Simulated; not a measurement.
Phonon-limited resistivity of CoSi (P2_13) against temperature in μΩ·cm, PBEsol, DFPT electron-phonon coupling, linearised Boltzmann equation, harmonic crystal at a fixed cell.

```json
[
 {"T": "50 K", "ρ": "1.24"},
 {"T": "77 K", "ρ": "5.7"},
 {"T": "100 K", "ρ": "12.4"},
 {"T": "150 K", "ρ": "(withheld)"},
 {"T": "200 K", "ρ": "45"},
 {"T": "250 K", "ρ": "(withheld)"},
 {"T": "273 K", "ρ": "(withheld)"},
 {"T": "300 K", "ρ": "60"},
 {"T": "350 K", "ρ": "64"},
 {"T": "400 K", "ρ": "68"},
 {"T": "500 K", "ρ": "75"},
 {"T": "600 K", "ρ": "83"},
 {"T": "800 K", "ρ": "99"}
]
```

Question: What belongs in the gaps?

Answer: 
- 150 K, ρ: 30
- 250 K, ρ: 55
- 273 K, ρ: 57

A metal at this level (no band gap). Only scattering by harmonic phonons is included (no impurities, grain boundaries, electron-electron scattering or thermal expansion). Spin-orbit coupling is left out. Values near or above 100 μΩ·cm, or paths under about 2 nm, lie near resistivity saturation, where the Boltzmann equation overshoots. Few carriers conduct, so the values hang on small band overlaps. Halving the electron mesh (20x20x20) moves the resistivity by up to 15 %. Smearing 0.20 eV; phonons on a 3x3x3 q mesh, which this run doesn't test and which matters most at low temperature.

Treated as nonmagnetic (a ferromagnetic start lost its moment, other orders weren't tried): CoSi (P2_13).
